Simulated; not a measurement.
The reference is BeTe in the zinc blende structure (space group F-43m, No. 216).

```yaml
crystal:
  lattice:
    - [0.00000, 2.80220, 2.80220]
    - [2.80220, 0.00000, 2.80220]
    - [2.80220, 2.80220, 0.00000]
  atoms:
    - { symbol: Te, position: [0.75000, 0.75000, 0.75000] }
    - { symbol: Be, position: [0.00000, 0.00000, 0.00000] }
```

Cartesian axes are those of the cell as printed.

The values are results of PBEsol/PAW, spin-orbit coupling left out, not measurements.

Base values:

```
Item                                Result
---------------------  -------------------
Valence-band top at Γ  0.00, 0.00, 0.00 eV
Band gap                           1.84 eV
Pressure                          0.1 kbar
```

The change: tensile biaxial strain of 4.51 % in the plane normal to [001], as in epitaxy on a mismatched substrate; the out-of-plane cell vector and the atoms relax.

### Question
What does the calculation give for the valence-band top at Γ, band gap, out-of-plane strain and pressure after the change?

### Answer
The valence-band top at Γ (three highest levels, from the VBM) becomes 0.00, -0.37, -0.37 eV (base: 0.00, 0.00, 0.00 eV); the band gap shrinks by 0.442 eV to 1.39 eV; the out-of-plane strain is -3.80 %; the pressure (mean of the normal stresses, compression positive) drops by 27.53 kbar to -27.5 kbar.

Spin-orbit coupling, missing from the scalar runs, can matter with Te. No phonon test of stability was made.
